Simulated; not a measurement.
The reference is Mg$_{3}$Sb$_{2}$ (space group P-3m1, No. 164).

```yaml
crystal:
  lattice:
    - [4.59592, 0.00000, 0.00000]
    - [-2.29796, 3.98018, 0.00000]
    - [0.00000, 0.00000, 7.27158]
  atoms:
    - { symbol: Sb, position: [0.33333, 0.66667, 0.22580] }
    - { symbol: Sb, position: [0.66667, 0.33333, 0.77420] }
    - { symbol: Mg, position: [0.00000, 0.00000, 0.00000] }
    - { symbol: Mg, position: [0.33333, 0.66667, 0.63237] }
    - { symbol: Mg, position: [0.66667, 0.33333, 0.36763] }
```

Computed with plane-wave PAW DFT at the PBE level (unnamed code 420 eV), scalar-relativistic without spin-orbit coupling.

For the base:

Band gap: 0.15 eV
Hole mass: 0.061 mₑ along c, 1.1 mₑ across (at Γ)
Gap character: indirect, Γ → k = (0, 0.417, 0.286) in the run's primitive reciprocal basis

One thing is altered: every lattice vector is shortened by 2.23 %; the atoms relax in the strained cell.

Question: What does the calculation give for the band gap, hole mass and gap character after the change?

Answer: The band gap increases by 0.04 eV (0.15 eV → 0.19 eV); the hole mass becomes 0.071 mₑ along c, 1.0 mₑ across (at Γ) (base: 0.061 mₑ along c, 1.1 mₑ across (at Γ)); the gap character becomes indirect, Γ → K (base: indirect, Γ → k = (0, 0.417, 0.286) in the run's primitive reciprocal basis).

Spin-orbit coupling, missing from the scalar runs, can matter with Sb. Effective masses come from finite differences of ±0.01 Å⁻¹. No phonon test of stability was made. The zero or small gap of Mg3Sb2 can change with the level of theory.
